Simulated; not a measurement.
**Pd: energy against volume**

Pd (fcc, Fm-3m, 15.355 Å³/atom at rest, cube axes along x, y and z) under an equal strain ε along all three axes. PBE in a plane-wave DFT program (PAW, default set), 420 eV, 29×29×29 Γ-centred mesh, Fermi-Dirac smearing 0.10 eV; ions are relaxed within the symmetry of each cell.

Here V stands for volume and E for E less E0.

| volume (Å³/atom) | E less E0 (meV/atom) | pressure (GPa) |
|---|---|---|
| 14.014 | ? | ? |
| 14.452 | 29.44 | 11.91 |
| 14.674 | 15.79 | 8.55 |
| 14.899 | 6.51 | 5.45 |
| 15.126 | 1.34 | 2.60 |
| 15.355 | 0.00 | 0.00 |
| 15.586 | 2.24 | -2.39 |
| 15.820 | 7.83 | -4.57 |
| 16.056 | 16.54 | -6.56 |
| 16.295 | 28.15 | -8.38 |

Problem. Using the third-order Birch-Murnaghan form, a cubic in V^(-2/3), estimate the missing E at V = 14.014 from the other rows, showing the fit.

Solution. With u = V^(-2/3) - 0.162, the rows have u = 0.006545, 0.004840, 0.003156, 0.001500, -0.000130, -0.001733, -0.003318, -0.004876, -0.006416. Least squares gives E = -0.023 - 129.4·u + 685757·u² + 3332127·u³. Residuals (row less fit): 0.000, -0.003, 0.006, 0.003, -0.005, -0.003, -0.004, 0.014, -0.006; standard error 0.008 (degrees of freedom: 5). Its minimum lies at u = 0.000094, so V0 = (0.162094)^(-3/2) = 15.32. There d²E/du² = 1373000 and d³E/du³ = 1.999e7, so B0 = (4/9) × 15.32^(-7/3) × 1373000 × 0.160218 = 168 GPa (the last factor turns the table's units into GPa). At the withheld row, u = 0.010038, so E = -0.023 - 129.4 × 0.010038 + 685757 × 0.010038² + 3332127 × 0.010038³ = 71.146 meV/atom. The calculation gives 71.10 meV/atom, 0.046 meV/atom below the prediction (0.1 % of the range of E in the table). The row lies outside the fitted rows, so this is an extrapolation. From the scatter of the fitted rows alone, a prediction at this place has a standard error of 0.041 meV/atom, so the miss is 1.1 times that.

In a metal these values are sensitive to mesh and smearing; energies are taken to zero smearing, stresses follow the free energy. Other structures, which can take over under pressure, weren't tried. Rows are the converged runs of the series near zero and its far end; series whose fitted rows scatter by over a few per cent of the range, as at a crossing or softening among them, aren't shown in this form.
